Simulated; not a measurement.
1T (CdI2-type) CoBr2 was calculated with LDA (plane waves, PAW).

Settings: plane-wave cutoff 520 eV, 12×12×6 k mesh (along the axes of the cell as run), Fermi–Dirac smearing 0.01 eV, spin-polarised with parallel moments, scalar-relativistic PAW data made under PBE.

Cell (measured lattice):

```cif
data_Br2Co
_chemical_formula_sum 'Co1 Br2'
_space_group_name_H-M_alt 'P 1'
_space_group_IT_number 1
_cell_length_a 3.69000
_cell_length_b 3.69000
_cell_length_c 6.12000
_cell_angle_alpha 90.000
_cell_angle_beta 90.000
_cell_angle_gamma 120.000
loop_
_space_group_symop_operation_xyz
  'x, y, z'
loop_
_atom_site_label
_atom_site_type_symbol
_atom_site_fract_x
_atom_site_fract_y
_atom_site_fract_z
_atom_site_occupancy
Co1 Co 0.00000 0.00000 0.00000 1
Br1 Br 0.33333 0.66667 0.22753 1
Br2 Br 0.66667 0.33333 0.77247 1
```
Starting moments (μB, in the order of the record's atoms Co Br Br): 3.0 0.0 0.0.

### Question
What does this level give for the magnetic moment (largest site, within a sphere)?

### Answer

* **magnetic moment (largest site, within a sphere)**: 2.38 μB

Note: the magnetic order was assumed, not searched for or taken from measurement; cell and atoms aren't relaxed at this level (largest force 0.24 eV/Å, pressure -3.7 GPa); functionals without U or exact exchange can leave correlated insulators metallic, so the missing gap need not be real.

Moments are spin moments.

Static lattice: no zero-point or thermal effects.

The program is a first-principles code.
